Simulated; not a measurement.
# HgS: uniaxial strain ε_zz = +1.00 %

Take HgS in the zinc blende structure (space group F-43m, No. 216; a = 5.992 Å) as the base. Axes: x, y, z lie along the cube axes.

Perturbation: uniaxial strain ε_zz = +1.00 %, all other strain components held at zero, atoms relaxed at fixed cell.

Calculations: unnamed code, PBE, PAW, cutoff 420 eV, no SOC. Settings: 10×10×10 k-points, 0.05 eV Fermi–Dirac smearing.

The shortest interatomic distance rises by 0.009 Å (2.594 Å → 2.603 Å) and the energy grows by 0.5 meV/atom. The pressure (mean of the normal stresses, compression positive) goes from zero to -0.5 GPa and the band gap is still zero. The stress (xx, yy, zz, yz, xz, xy; compression positive) comes out as (-0.4, -0.4, -0.6, 0.0, 0.0, 0.0) GPa (rough).

Cost of the whole job for the changed cell (relaxation, final SCF and bands): about 25 core-seconds (a rough figure).

A case with no gap was solved on a k-mesh chosen for an insulator, which is coarse for it. Without a gap, meshes like the base's 10×10×10 leave anisotropic stresses uncertain by several tenths of a GPa, and small strain energies with them. With Hg present, leaving out spin-orbit coupling can change the band edges. Whether these cells are dynamically stable was not tested. The final runs are not spin-polarised. The zero or small gap of HgS can change with the level of theory.
